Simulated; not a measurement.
TaS2, thickness series

The reference is TaS$_{2}$ in the CdI2 type structure (space group P-3m1, No. 164; a = 3.2751 Å, c = 5.5881 Å; layered, stacked along the Cartesian z axis).

Free-standing slabs (3 atom(s) a layer) normal to the stacking axis with 15 Å of vacuum; in-plane cell relaxed.

Calculations: PBEsol-D3(BJ), PAW, 420 eV (no spin-orbit coupling), earlier PAW set.

Notes on the quantities. excess energy per area of both faces: slab less bulk energy over the cell's area: twice a surface energy; uncertain by up to 0.2 J/m².

| change | excess energy per area of both faces | shortest interatomic distance | thickness between the outermost nuclei |
|---|---|---|---|
| base | – | 2.445 Å | – |
| 1 layer | 0.95 J/m² | 2.451 Å | 3.08 Å |
| 2 layers | 1.0 J/m² | 2.445 Å | 8.70 Å |
| 3 layers | 1.0 J/m² | 2.444 Å | 14.30 Å |

Slab and bulk share the same 16 × 16 in-plane k-mesh, with 9 points along the stacking axis in the bulk and one in the slabs. Stability against distortions was not tested. The final runs are not spin-polarised. An odd electron count without spin: TaS2.
